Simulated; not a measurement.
Starting structure for a constructed model of the (111)B surface of zinc-blende InP, P-terminated, 2x2 Mg adatom at T4 (bottom of the slab: 3 H on 4 bottom sites).

```xyz
36
Lattice="8.4287 0.0000 0.0000 -4.2144 7.2995 0.0000 0.0000 0.0000 31.5000" Properties=species:S:1:pos:R:3 pbc="T T T"
In     2.1072     1.2166    10.0185
In     6.3215     1.2166    10.0185
In     0.0000     4.8663    10.0185
In     4.2144     4.8663    10.0185
P      0.0000     2.4332    10.8787
P      4.2144     2.4332    10.8787
P     -2.1072     6.0829    10.8787
P      2.1072     6.0829    10.8787
In     0.0000     2.4332    13.4595
In     4.2144     2.4332    13.4595
In    -2.1072     6.0829    13.4595
In     2.1072     6.0829    13.4595
P      0.0000     0.0000    14.3197
P      4.2144     0.0000    14.3197
P     -2.1072     3.6497    14.3197
P      2.1072     3.6497    14.3197
In     0.0000     0.0000    16.9005
In     4.2144     0.0000    16.9005
In    -2.1072     3.6497    16.9005
In     2.1072     3.6497    16.9005
P      2.1072     1.2166    17.7608
P      6.3215     1.2166    17.7608
P      0.0000     4.8663    17.7608
P      4.2144     4.8663    17.7608
In     2.1072     1.2166    20.3415
In     6.3215     1.2166    20.3415
In     0.0000     4.8663    20.3415
In     4.2144     4.8663    20.3415
P      0.0000     2.4332    21.2018
P      4.2144     2.4332    21.2018
P     -2.1072     6.0829    21.2018
P      2.1072     6.0829    21.2018
H      2.1072     1.2166     8.2285
H      6.3215     1.2166     8.2285
H      0.0000     4.8663     8.2285
Mg     2.1072     1.2166    23.2715
```

Calculation: PBE (plane waves to 420 eV, PAW).

Model: 36-atom slab, 15.0 Å thick at the start with caps and adatoms, 3x3x1 mesh, Fermi-Dirac 0.025 eV, dipole correction, 8 atoms held, the rest relaxed; start symmetry kept, larger cells not searched; spin-polarised, no spin-orbit, no U. Held atoms (counted from 1): 9, 10, 11, 12, 13, 14, 15, 16.

Which atoms move most when this structure relaxes, how far, and what energy is gained?

the energy falls by 1.89 eV; 3 Mg–P bonds formed. In PBE it lies 0.10 eV a 1x1 cell over the lowest computed structure of the same composition (2x2 Mg adatom at H3). Moves over a fifth of the largest (Å, atoms counted from 1):

```
atom     Δx     Δy     Δz
----  -----  -----  -----
Mg36   0.00   0.00  -0.69
In4   -0.01   0.01   0.53
In25   0.00   0.00  -0.51
P21    0.00   0.00  -0.38
In26   0.00   0.06   0.19
In27  -0.05  -0.03   0.19
In28   0.05  -0.03   0.19
P29    0.15  -0.09   0.09
P30   -0.15  -0.09   0.09
P31    0.00   0.18   0.09
```

Path of the relaxation:

| step | E − E_final (eV) |
|---|---|
| 1 | 1.887 |
| 2 | 1.034 |
| 3 | 0.488 |
| 4 | 0.160 |
| 6 | 0.011 |
| 7 | 0.006 |
| 9 | 0.000 |
| 10 | 0.000 |
